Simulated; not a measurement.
```yaml
crystal:
  lattice:
    - [5.08203, 0.00000, 0.00000]
    - [-1.27051, 2.20058, 0.00000]
    - [0.00000, 0.00000, 4.20331]
  atoms:
    - { symbol: B, position: [0.33333, 0.33333, 0.99983] }
    - { symbol: B, position: [0.16667, 0.66667, 0.49983] }
    - { symbol: N, position: [0.33333, 0.33333, 0.62537] }
    - { symbol: N, position: [0.16667, 0.66667, 0.12537] }
    - { symbol: B, position: [0.83333, 0.33333, 0.99983] }
    - { symbol: B, position: [0.66667, 0.66667, 0.49983] }
    - { symbol: N, position: [0.83333, 0.33333, 0.62537] }
    - { symbol: N, position: [0.66667, 0.66667, 0.12537] }
```

The cell was generated from a structure type, relaxed within its symmetry, and need not be the phase found at ambient conditions. The polar cell is repeated 2×1×1, so that parts of it can switch one after another.

Q: A climbing-image nudged elastic band (PBEsol nine images) joins this polar cell to its inverse; the largest ionic move is 0.53 Å. What barrier does it give, and what lies along the path?

A: 280 meV/atom at a first-order saddle of symmetry Pm, 0.74 Å along a path of 2.46 Å; the middle image has symmetry Pm and the path passes a local minimum 170 meV/atom above the start. The cell is clamped and the switching is periodic in it; domain walls, strain relief and fields are absent. Other reversal paths can lie lower, and the path does not show that the crystal can be switched.
